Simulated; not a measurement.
**Nb, response to strain**

Start from Nb in the bcc (W type) structure (space group Im-3m, No. 229; a = 3.311 Å; relaxed with 0.1 eV smearing). Axes: x, y, z lie along the cube axes.

Strains are applied to the cell and any free atomic positions relax.

Computed with an electronic-structure code, PBE, PAW, cutoff 420 eV, no SOC.

Notes on the quantities. energy relative to the base: free energy F; pressure: mean of the normal stresses, compression positive.

```json
[
 {"variant": "base", "energy relative to the base": "0 meV/atom", "volume per atom": "18.16 Å³", "pressure": "0.0 GPa"},
 {"variant": "tensor shear ε_xy = +1.14 %", "energy relative to the base": "…", "volume per atom": "18.15 Å³", "pressure": "0.0 GPa"},
 {"variant": "tensor shear ε_xy = +0.57 %", "energy relative to the base": "+0.1 meV/atom", "volume per atom": "18.16 Å³", "pressure": "0.0 GPa"},
 {"variant": "tensor shear ε_xy = +2.00 %", "energy relative to the base": "…", "volume per atom": "18.15 Å³", "pressure": "0.1 GPa"},
 {"variant": "tensor shear ε_xy = +1.71 %", "energy relative to the base": "…", "volume per atom": "18.15 Å³", "pressure": "0.1 GPa"},
 {"variant": "tensor shear ε_xy = +0.29 %", "energy relative to the base": "0.0 meV/atom", "volume per atom": "18.16 Å³", "pressure": "0.0 GPa"},
 {"variant": "tensor shear ε_xy = +1.43 %", "energy relative to the base": "…", "volume per atom": "18.15 Å³", "pressure": "0.0 GPa"},
 {"variant": "tensor shear ε_xy = +0.86 %", "energy relative to the base": "+0.3 meV/atom", "volume per atom": "18.16 Å³", "pressure": "0.0 GPa"}
]
```

Question: Complete the table.

Answer: 
- tensor shear ε_xy = +1.14 %, energy relative to the base: +0.4 meV/atom
- tensor shear ε_xy = +2.00 %, energy relative to the base: +1.4 meV/atom
- tensor shear ε_xy = +1.71 %, energy relative to the base: +1.0 meV/atom
- tensor shear ε_xy = +1.43 %, energy relative to the base: +0.7 meV/atom

Stability against distortions was not tested. All final runs are without spin polarisation.
